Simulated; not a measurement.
The starting structures come from a database of crystals and need not be the phases stable at ambient conditions.

# Evanescent states of CuCl (R3m, not sure to be the ambient phase, 2 atoms a cell, 19.2 Å³ an atom, -2 GPa at this level) along the normal of (111) (indices in hexagonal axes, so not the cubic (111) of zincblende)

Method: PBEsol (plane waves, PAW).

The gap is the functional's own, uncorrected, and κ follows it; spin-orbit coupling is left out.

Energies count from the valence-band top; κ is the least over a 6×4 mesh across the current.

```tsv
E (eV)	κ (1/Å)	where
0.03	0.040	Γ
0.07	0.064	Γ
0.12	(withheld)	Γ
0.17	(withheld)	Γ
0.23	(withheld)	Γ
0.28	(withheld)	Γ
0.33	(withheld)	Γ
0.38	0.061	Γ
0.42	0.043	Γ
```

Question: Some entries are withheld; supply them.

Answer: 
- 0.12, κ (1/Å): 0.075
- 0.17, κ (1/Å): 0.081
- 0.23, κ (1/Å): 0.082
- 0.28, κ (1/Å): 0.079
- 0.33, κ (1/Å): 0.072
